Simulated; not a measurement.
The slab is Si(100) 2x1 dimer surface, one row of 4 dimers, 5 layers, bottom layer H-capped and fixed, every top atom capped by H; cell 7.7 x 15.3 Å; one H replaced by OH; about 5 Å thick over the host's atoms, 24 atoms held; the lower dihydride is canted and the layers over it are shifted sideways by a few tenths of an Å, alike in all states. Computed with PBE-D3(BJ) (plane waves to 420 eV, PAW). Sampling: 2x1x1 k points. The slab states were run without spin polarisation. No Hubbard U. A thicker slab, a larger cell or a denser mesh can move such energies by a tenth of an eV or more. All energies are electronic energies at 0 K, without vibrations. Each state was relaxed from one prepared geometry.

End state of this step: H2O attacks the fragment of TiCl4 (twice exchanged) and HCl forms. Atoms near the product:

```csv
atom,x (Å),y (Å),z (Å)
Si(32),1.567,8.300,7.606
Si(33),1.660,12.160,7.608
H(61),1.128,12.191,9.008
H(62),-3.080,12.133,9.025
O(63),-3.323,8.273,9.187
Ti(a0),2.669,8.340,9.862
Cl(a2),-0.872,10.219,10.247
Cl(a4),2.121,6.542,11.031
O(c0),2.254,9.968,10.589
H(c1),0.421,10.266,10.477
H(c2),2.804,10.766,10.637
```

**Question.** What energy does it take to move HCl into the gas, one a cell, with the surface relaxed behind it, and what are its closest contacts before it leaves?

**Answer.** 0.36 eV. Its closest contacts to the rest of the cell: H(c1)...O(c0) 1.86 Å, H(c1)...H(c2) 2.44 Å, H(c1)...H(61) 2.52 Å.
